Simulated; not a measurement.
Monolayer 1T ZrS2

All values below come from r2SCAN, at the PBE geometry (plane waves to 500 eV, PAW).

Slab: 3 atoms; k 12x12x1, smearing 0.025 eV, dipole-corrected; single point; on the structure that PBE left under its start's symmetry; no spin, no spin-orbit, no U.

```yaml
gap_of_the_slab_on_its_k_mesh: 1.53 eV
highest_filled_level_below_the_top_vacuum_level: 6.80 eV
cost: very roughly 20 core-seconds
```
